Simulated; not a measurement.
**BaTiO3, response to strain**

The parent structure is BaTiO3 (space group P4mm, No. 99; a = 3.985 Å, c = 4.204 Å). Axes: x, y, z lie along a, b, c of the conventional cell.

Strains are applied to the cell and any free atomic positions relax; under biaxial strain the out-of-plane vector relaxes too; under stress the whole cell relaxes.

Levels (PAW, earlier PAW set): PBE (420 eV, spin-orbit coupling left out); PBEsol (420 eV, spin-orbit coupling left out).

The base cell above is that of PBE; each level relaxes its own structures.

```tsv
case	shift of the gap caused by the change, PBE	shift of the gap caused by the change, PBEsol
biaxial strain −2.04 %, plane normal [001], relaxed out of plane	+0.05 eV	+0.05 eV
biaxial strain −1.40 %, plane normal [001], relaxed out of plane	+0.03 eV	___
biaxial strain −1.04 %, plane normal [001], relaxed out of plane	+0.03 eV	___
isotropic strain −3.56 %	+0.14 eV	+0.07 eV
isotropic strain −2.90 %	+0.11 eV	+0.11 eV
tensor shear ε_yz = −2.49 %	+0.28 eV	___
uniaxial stress, 8 GPa compression along z	-0.10 eV	-0.09 eV
strain tensor (xx, yy, zz, yz, xz, xy) = (−0.49, −1.67, −1.70, −1.49, −2.47, +1.41) %	+0.30 eV	___
```

Task: Complete the table.

Result: 
- biaxial strain −1.40 %, plane normal [001], relaxed out of plane, shift of the gap caused by the change, PBEsol: +0.03 eV
- biaxial strain −1.04 %, plane normal [001], relaxed out of plane, shift of the gap caused by the change, PBEsol: +0.02 eV
- tensor shear ε_yz = −2.49 %, shift of the gap caused by the change, PBEsol: +0.16 eV
- strain tensor (xx, yy, zz, yz, xz, xy) = (−0.49, −1.67, −1.70, −1.49, −2.47, +1.41) %, shift of the gap caused by the change, PBEsol: +0.12 eV

The two levels differ by at most about 0.18 eV. They don't put all cases in the same order: the two isotropic strains change places, and so do the pure shear and the general strain tensor. Under 8 GPa along z, the PBEsol structure loses its polar distortion along z and becomes P4/mmm. The relaxation kept the fourfold axis, so a polar distortion in the plane, which such a load favours, was not tried. The same holds for the parent and the biaxial and isotropic strains: tetragonal BaTiO3 is the room-temperature phase, not the rhombohedral ground state. The two sheared cells lack the fourfold axis, and Ti also moves off-centre in the plane there, so their gap shifts include that displacement.

Stability under load was not tested beyond the relaxation. The final runs are not spin-polarised.
